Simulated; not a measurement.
rock salt PbS, (001) cell, strained to CaSe (held in plane at the lattice of CaSe): strain -0.84 and -0.84 % in plane, +0.17 % along the normal after relaxing.

```
CELL_PARAMETERS angstrom
      4.21250     0.00000     0.00000
      0.00000     4.21250     0.00000
      0.00000     0.00000     6.01826
ATOMIC_POSITIONS crystal
  Pb 0.00000 0.00000 0.00000
  S  0.50000 0.50000 0.00000
  Pb 0.50000 0.50000 0.50000
  S  0.00000 0.00000 0.50000
```

Methods: PBE (plane waves to 420 eV, PAW); r2SCAN (plane waves to 500 eV, PAW); PBE with spin-orbit coupling (plane waves to 420 eV, PAW); HSE06 (plane waves to 420 eV, PAW); HSE06 with spin-orbit coupling (plane waves to 420 eV, PAW). Geometries and values that name no level are of the first. Values not marked SOC have no spin–orbit coupling. Its k-point mesh 7×7×5, Fermi–Dirac width 0.01 eV. HSE06 ran on meshes of its own (5×5×4, 4×4×3); its edges and gaps are taken over the mesh and over extra points off it, mostly where PBE has its edges.

All levels ran on one geometry.

```json
[
 {"level": "PBE", "mesh": "7×7×5", "gap (eV)": "0.44", "valence edge over the mean potential (eV)": "3.76", "conduction edge (eV)": "4.20"},
 {"level": "r2SCAN", "mesh": "7×7×5", "gap (eV)": "0.69", "valence edge over the mean potential (eV)": "3.64", "conduction edge (eV)": "4.34"},
 {"level": "HSE06", "mesh": "5×5×4", "gap (eV)": "0.88", "valence edge over the mean potential (eV)": "3.47", "conduction edge (eV)": "4.35"},
 {"level": "PBE+SOC", "mesh": "7×7×5", "gap (eV)": "under 0.05", "valence edge over the mean potential (eV)": "–", "conduction edge (eV)": "–"},
 {"level": "HSE06+SOC", "mesh": "4×4×3", "gap (eV)": "0.38", "valence edge over the mean potential (eV)": "3.47", "conduction edge (eV)": "3.84"}
]
```
